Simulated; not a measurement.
A series of runs on Al (Fm-3m, 1 atom in the cell)

```xyz
1
Lattice="0.0000 2.0498 2.0498 2.0498 0.0000 2.0498 2.0498 2.0498 0.0000" Properties=species:S:1:pos:R:3 pbc="T T T"
Al     0.0000     0.0000     0.0000
```

Base run A: the program with PBEsol, harder PAW files (source: dft) made with PBE, self-consistent single point.

Its settings: basis.ecutwfc = 900 eV; kpoints.mp_grid.grid = 11 11 11; hamiltonian.xc = pbesol; hamiltonian.pseudopotentials = {kind: paw, source: dft}; scf.occupations.method = fermi_dirac; scf.occupations.width = 0.136 eV.

The starting cell comes from a database of computed structures (which also holds hypothetical and non-ambient phases and stackings), without a prior relaxation at this level. Its lattice was rescaled by a random factor within 2.5 % of one. In the base run, with a pressure of about -4 GPa the cell is away from its equilibrium volume at this level. The program's pressure includes its estimate of the finite-basis (Pulay) stress.

ΔF is the free energy per atom less that of run A. All runs share one k-mesh, which is too coarse for the tetrahedron method: the offset of run J from the narrow smearings (F and H) is mostly a mesh error and should vanish on dense meshes. 

Run A gave: pressure (GPa) -4.37; TS (meV/atom) 22.7.

Runs:
- B: scf.occupations.method, scf.occupations.width = gaussian, 0.1 eV
- C: scf.occupations.method, scf.occupations.width = gaussian, 0.2 eV
- D: scf.occupations.method, scf.occupations.width = fermi_dirac, 0.2 eV
- E: scf.occupations.method, scf.occupations.width = fermi_dirac, 0.3 eV
- F: scf.occupations.method, scf.occupations.width = methfessel_paxton, 0.05 eV
- G: scf.occupations.method, scf.occupations.width = methfessel_paxton, 0.2 eV
- H: scf.occupations.method, scf.occupations.width = cold, 0.05 eV
- I: scf.occupations.method, scf.occupations.width = cold, 0.3 eV
- J: scf.occupations.method, scf.occupations.width = tetrahedron, default

Q: What does run B change against A?

A: The free energy rises by 11.2 meV/atom and the pressure moves little (-4.37 to -4.45 GPa).

Q: What does run F change against A?

A: The free energy rises by 13.4 meV/atom and the pressure hardly changes (-4.37 to -4.46 GPa).

Q: What does run G change against A?

A: The free energy rises by 11.8 meV/atom and the pressure moves little (-4.37 to -4.45 GPa).

```tsv
run	ΔF (meV/atom)	pressure (GPa)	TS (meV/atom)
A	0.00	-4.37	22.7
B	11.2	-4.45	3.0
C	7.7	-4.42	8.2
D	-13.3	-4.28	49.9
E	-45.2	-4.07	117.0
F	13.4	-4.46	0.7
G	11.8	-4.45	0.9
H	13.2	-4.46	0.9
I	11.8	-4.42	1.4
J	21.0	-4.86	none (no smearing)
```

Keys are those of the program.
